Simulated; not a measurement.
Band offsets of GaAs less GaP at a (0001) junction, both in the wurtzite type (GaP and GaAs held in this type, which need not be the stable form) on the lattice of GaP strained by -1 %, plain interfaces, from a 6/6 superlattice relaxed at PBE. Every level ran on that geometry; hybrids on coarser meshes.

Values marked by level come from PBE (plane waves to 420 eV, PAW); r2SCAN (plane waves to 500 eV, PAW); HSE06 (plane waves to 420 eV, PAW); HSE06 with spin-orbit coupling (plane waves to 420 eV, PAW). Geometries and values that name no level are of the first. Values not marked SOC have no spin–orbit coupling; PBE gaps are too small against experiment. Its k-point mesh 9×9×1, Fermi–Dirac width 0.01 eV. HSE06 ran on meshes of its own (6×6×3, 6×6×1); its edges and gaps are taken over the mesh and over extra points off it, mostly where PBE has its edges.

```
level      valence offset (eV)  conduction offset (eV)  alignment
---------  -------------------  ----------------------  ---------
PBE                      +0.70                       –          –
r2SCAN                   +0.72                   -0.30     type I
HSE06+SOC                  ___                     ___        ___
```

Fill in the missing entries.


- HSE06+SOC, valence offset (eV): +0.88
- HSE06+SOC, conduction offset (eV): -0.28
- HSE06+SOC, alignment: type I

Against the last row, PBE's valence offset differs by -0.18 eV (PBE less that row).
